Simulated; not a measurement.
## Response to strain in LaAlO3

Consider LaAlO3 (space group R-3c, No. 167; a = 5.412 Å, c = 13.193 Å (hexagonal axes)). Axes: x lies along a and z along c of the hexagonal cell.

Strains are applied to the cell and any free atomic positions relax; under biaxial strain the out-of-plane vector relaxes too.

Level of theory: PBE, PAW, 420 eV (no spin-orbit coupling), earlier PAW set.

Notes on the quantities. energy relative to the base: free energy F.

| case | energy relative to the base | gap character | band gap |
|---|---|---|---|
| base | 0 meV/atom | indirect, F → Γ | 4.02 eV |
| biaxial strain −4.59 %, plane normal [001], relaxed out of plane | +67 meV/atom | direct at Γ | 3.45 eV |
| biaxial strain −0.81 %, plane normal [001], relaxed out of plane | +1.9 meV/atom | indirect, F → Γ | 3.97 eV |
| biaxial strain +2.65 %, plane normal [001], relaxed out of plane | ? | direct at Γ | ? |
| isotropic strain −3.97 % | +102 meV/atom | direct at Γ | 3.79 eV |
| isotropic strain +0.34 % | +0.6 meV/atom | indirect, F → Γ | 4.03 eV |
| isotropic strain +1.09 % | +6.4 meV/atom | indirect, F → Γ | 4.05 eV |
| uniaxial strain ε_xx = +2.33 % | +6.1 meV/atom | direct at Γ | 3.84 eV |

### Question
Complete the table.

### Answer

- biaxial strain +2.65 %, plane normal [001], relaxed out of plane, energy relative to the base: +19 meV/atom
- biaxial strain +2.65 %, plane normal [001], relaxed out of plane, band gap: 4.01 eV

No phonon test of stability was made. k-point labels follow each cell's own Brillouin zone.
